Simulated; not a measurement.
The cell is made up: elements placed on another compound's structure type, so the phase may be hypothetical.

By PBEsol, the system below comes out a metal.

Here is the system:

```xyz
4
Lattice="2.9149 0.0000 0.0000 1.4575 2.5244 0.0000 1.4575 0.8415 5.8532" Properties=species:S:1:pos:R:3 pbc="T T T"
Rh     2.9149     1.6829     2.9266
Ni     0.0000     0.0000     0.0000
N      1.4575     0.8415     4.0851
N      4.3724     2.5244     1.7681
```

Space group of this cell: R-3m. The cell was relaxed by PBE-D3(BJ); by PBEsol its mean pressure is -3.7 GPa.

Signs of the converged moments (0: under 0.4 μB), in the order of the atoms: 0 0 0 0.

The current flows along the normal of the first two printed cell vectors. No spin-orbit coupling; the value is a mean over 0.1 eV about the Fermi level. The run is spin-polarised; it started with a moment on Ni and ended non-magnetic, and was not compared with other magnetic orders.

**Question.** Compute, with PBEsol, the ballistic conductance per area.

**Answer.** 1.3 × 10¹⁵ S/m² for both spins.
